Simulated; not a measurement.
Take Fe2O3 in the corundum structure (space group R-3c, No. 167; ferromagnetic, low-spin) as the base.

```
Fe2O3
1.0
    2.38616     1.37765     4.43686
   -2.38616     1.37765     4.43686
    0.00000    -2.75530     4.43686
Fe O
4 6
Direct
  0.34551   0.34551   0.34551
  0.15449   0.15449   0.15449
  0.65449   0.65449   0.65449
  0.84551   0.84551   0.84551
  0.56314   0.93686   0.25000
  0.25000   0.56314   0.93686
  0.93686   0.25000   0.56314
  0.43686   0.06314   0.75000
  0.75000   0.43686   0.06314
  0.06314   0.75000   0.43686
```

Cartesian axes are those of the cell as printed.

Computed with PBE, scalar-relativistic without spin-orbit coupling.

Before the change:

| Quantity | Result |
|---|---|
| Volume per atom | 8.75 Å³ |
| Magnetic state | ferromagnetic, low-spin (4.0 μB per cell of four Fe) |

It is then changed as follows: uniaxial stress, 3 GPa compression along z; all other stress components relax to zero.

Problem. Predict the new volume per atom.

Solution. The volume per atom falls by 0.03 Å³ to 8.72 Å³.

Problem. What happens to the magnetic state?

Solution. The magnetic state remains ferromagnetic.

Problem. Estimate the effect on the energy relative to the base.

Solution. The energy grows by 1.1 meV/atom.

Load acts through the strain it causes; cell and atoms are relaxed under it. Beyond what the load breaks, stability against distortions was not tested. No Hubbard U is applied and the results hold for the low-spin ferromagnetic state only. Real Fe2O3 in this structure is a high-spin antiferromagnetic insulator with a clearly larger volume and larger iron moments. This cell could hold that order, but it isn't the state shown here.
